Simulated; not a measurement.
A self-consistent single point of C (P-1, 2 atoms in the cell) with the unnamed code.

Computed with PBE0, PAW files made with PBE (plane waves; the unnamed code).

```
C
1.0
    0.00000     1.78038     1.78038
    1.78038     0.00000     1.78038
    1.78038     1.78038     0.00000
C
2
Cartesian
  1.77562   1.79587   1.78707
  2.67532   2.65507   2.66387
```

Reference input (self-consistent single point, DFT, PBE0, plane waves, PAW files made with PBE): basis.ecutwfc = 420 eV; kpoints.mp_grid.grid = 6 6 6; hamiltonian.xc = pbe0; hamiltonian.pseudopotentials = {kind: paw} (an earlier, softer set of the program's PAW files); scf.occupations.method = fixed. This run's input differs from it in these lines:

Unnamed-code input:
```diff
@@ -9,3 +9,3 @@
 basis:
-  ecutwfc: 420.0
+  ecutwfc: 295.0
 kpoints:
```

Output (repeated stretches shortened):

```
   [... inner SCF lines left out ...]
SCF 1 stopped early in 3 iterations: F = -501.385699 eV  dr2 = 1.09e-3
Functional: x = 0.75 pbe(κ = 0.804, μ = 0.2195149727645171) + 0.25 exact, c = pbe(β = 0.06672455060314922)
Exchange kernel: α = 0.2500, full range, Wigner–Seitz truncation, v(0) = 6279.4886 eV·Å³, q-mesh 6×6×6, nearest image of the exchange supercell L = 15.11 Å, …
SCF 2 stopped early in 5 iterations: F = -501.662716 eV  dr2 = 6.08e-7
hybrid outer 1: dexx = +2.581e-3 eV, tail = 2.06e-5 eV
Exchange kernel: α = 0.2500, full range, Wigner–Seitz truncation, v(0) = 6279.4886 eV·Å³, q-mesh 6×6×6, nearest image of the exchange supercell L = 15.11 Å, …
SCF 3 converged in 4 iterations: F = -501.662828 eV  dr2 = 3.61e-10
hybrid outer 2: dexx = +4.571e-7 eV, tail = 1.49e-8 eV, Δε = 4.78e-3 eV (about 1.35e-4 eV left of the loop's levels), ΔF = 1.70e-3 eV/Å (tail 6.72e-4)
hybrid SCF converged: 2 outer / 9 inner (+3 warm-up), last move |dexx| = 4.57e-7 eV, tail = 1.49e-8 eV
Stability not checked (fock_operator)
Free energy (F): -501.662828 eV
Frozen-core exchange: fock
Internal energy: -501.662828 eV  (E = F + TS)
E sigma→0 (E₀):  -501.662828 eV
Fermi energy:    13.131341 eV
--- Forces (eV/Å), atoms counted from 1 ---
  atom   1  C      0.34953754    -1.29122745    -0.52863546
  atom   2  C     -0.34953754     1.29122745     0.52863546
--- Stress (GPa, compression-positive) ---
       -2.988145       0.718964       2.020013
        0.718964      -3.307677      -0.378315
        2.020013      -0.378315      -3.020956
  P = ⅓ Tr σ = -3.1056 GPa (-31.056 kbar)
  The stress holds the Pulay correction. Without it, at fixed plane waves, as pw.x and ABINIT print it: P = -19.1515 GPa
```

The run converged, with 12 iterations in all over 3 SCF loops. Against the reference run the free energy goes up by 90.2 meV/atom, the pressure goes from -5.57 to -3.11 GPa, the largest force goes from 1.390 to 1.438 eV/Å and the gap on the mesh goes from 5.405 to 5.393 eV.

The starting cell comes from a database of computed structures (which also holds hypothetical and non-ambient phases and stackings), without a prior relaxation at this level. Its atoms were displaced at random from the sites of space group no. 227. Forces in this geometry exceed 1 eV/Å. The unnamed code's pressure includes its estimate of the finite-basis (Pulay) stress. Without the estimate this run gives -19.15 GPa. The cutoff lies below the one recommended for these files.
